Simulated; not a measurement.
**CdTe under load (space group Imm2): band-edge transport data**

```xyz
2
Lattice="0.0207 3.2652 3.2165 3.2652 0.0207 3.2165 3.2859 3.2859 0.0000" Properties=species:S:1:pos:R:3 pbc="T T T"
Cd     0.0000     0.0000     0.0082
Te     1.6430     1.6430     1.6000
```

Calculation: r2SCAN with spin-orbit coupling, rigid bands (plane waves, PAW). Condition of this run: uniaxial stress along [110] of -0.5 GPa (compression positive) (the target of the relaxation). How the cell was made: cell and atoms relaxed with PBEsol, then loaded as said.

The band gap comes out as 0.97 eV, the electron conductivity mass (300 K, dilute) comes out as 0.098 mₑ and the hole conductivity mass (300 K, dilute) comes out as 0.52 (x), 0.52 (y), 0.50 (z) mₑ. These are values along the cube axes, which hide most of the anisotropy: the hole conductivity tensor also has a sizeable negative xy term, so holes are heavier along [110], the stress axis, and lighter along [1-10]. The effective density of states N_c (300 K) is 7.1e17 cm⁻³. The effective density of states N_v (300 K) comes out as 9.2e18 cm⁻³. The density-of-states mass, electrons is 0.093 mₑ, the density-of-states mass, holes is 0.51 mₑ and the Seebeck coefficient, n-type 1e19 cm⁻³, 300 K is -64 μV/K. The Seebeck coefficient, p-type 1e19 cm⁻³, 300 K comes out as 257 μV/K and the best p-type power factor at 300 K for τ = 10 fs (best axis; densities from 1e16 to 1e21 cm⁻³ tried, whether or not they can be reached) is 5.6 μW/(cm·K²) at 1e20 cm⁻³.

Rigid bands; masses and Seebeck coefficients take one relaxation time τ for all states and one kind of carrier; polarons and phonon drag are left out. Geometry: cell and atoms relaxed with PBEsol.
